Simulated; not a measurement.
Take ZnO in the wurtzite structure (space group P6_3mc, No. 186; a = 3.280 Å, c = 5.293 Å) as the base.

The values are results of PBE/PAW, scalar-relativistic without spin-orbit coupling, not measurements.

For the base:

| Property | Result |
|---|---|
| Gap between the host's bands | 0.74 eV |
| Gap character | direct at Γ |

It is then changed as follows: hole doping at 1.0×10^22 cm⁻³ (0.493 per cell), with a uniform compensating background at fixed cell and a 300 K Fermi–Dirac width.

Task: How does this affect the Fermi level from band edge, gap between the host's bands and gap character?

Result: The Fermi level relative to the doped band's edge (positive inside the band; to 0.05 eV) comes out as +0.40 eV; the gap between the host's bands grows by 0.41 eV to 1.15 eV; the gap character is still direct at Γ.

Carriers are added with a uniform compensating background; total energy and stress of such cells depend on the potential's zero and are not compared; many-body gap narrowing is missing at this level. The runs are not spin-polarised, though dense holes in O 2p bands can become magnetic, which would split the bands. Stability against distortions was not tested.
